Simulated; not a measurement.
A computed series for V2O5: response to strain

The parent structure is V2O5 (space group Pmmn, No. 59; a = 3.5372 Å, b = 11.5145 Å, c = 4.3651 Å; layered, stacked along the Cartesian z axis). Axes: x, y, z lie along a, b, c of the conventional cell.

Strains are applied to the cell and any free atomic positions relax; under biaxial strain the out-of-plane vector relaxes too; under stress the whole cell relaxes.

Computed with DFT with PBEsol, PAW potentials and a 420 eV plane-wave cutoff, no SOC.

| change | width of the top valence band | gap character | volume per atom | smallest direct gap |
|---|---|---|---|---|
| base | 0.65 eV | indirect, U → Γ | 12.70 Å³ | 2.08 eV |
| biaxial strain −3.76 %, plane normal [001], relaxed out of plane | 0.37 eV | indirect, Z–U (62 % along) → Γ | 12.83 Å³ | 2.22 eV |
| isotropic strain +2.38 % | 0.55 eV | indirect, U → Γ | 13.63 Å³ | 2.10 eV |
| uniaxial stress, 5 GPa compression along x | 0.61 eV | indirect, R → Γ | 12.68 Å³ | 2.22 eV |

Stability under load was not tested beyond the relaxation. V2O5 is a non-magnetic d⁰ insulator; the base was started with moments on V, and all final runs are without spin polarisation. No dispersion term is included in the PBEsol runs.
